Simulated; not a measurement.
**MgO: response to strain**

Start from MgO in the rock salt structure (space group Fm-3m, No. 225; a = 4.214 Å). Axes: x, y, z lie along the cube axes.

Strains are applied to the cell and any free atomic positions relax; under biaxial strain the out-of-plane vector relaxes too.

Calculations: PBEsol, PAW, 420 eV (scalar-relativistic without spin-orbit coupling).

Candidates:
(a) biaxial strain −1.67 %, plane normal [111], relaxed out of plane
(b) biaxial strain +1.67 %, plane normal [111], relaxed out of plane
(c) biaxial strain −2.08 %, plane normal [111], relaxed out of plane
(d) biaxial strain +0.42 %, plane normal [111], relaxed out of plane
(e) biaxial strain −0.42 %, plane normal [111], relaxed out of plane

Task: Order them by out-of-plane strain, lowest first.

Result: (b) biaxial strain +1.67 %, plane normal [111], relaxed out of plane (-0.58 %), (d) biaxial strain +0.42 %, plane normal [111], relaxed out of plane (-0.15 %), (e) biaxial strain −0.42 %, plane normal [111], relaxed out of plane (+0.15 %), (a) biaxial strain −1.67 %, plane normal [111], relaxed out of plane (+0.58 %), (c) biaxial strain −2.08 %, plane normal [111], relaxed out of plane (+0.73 %)

No phonon test of stability was made.
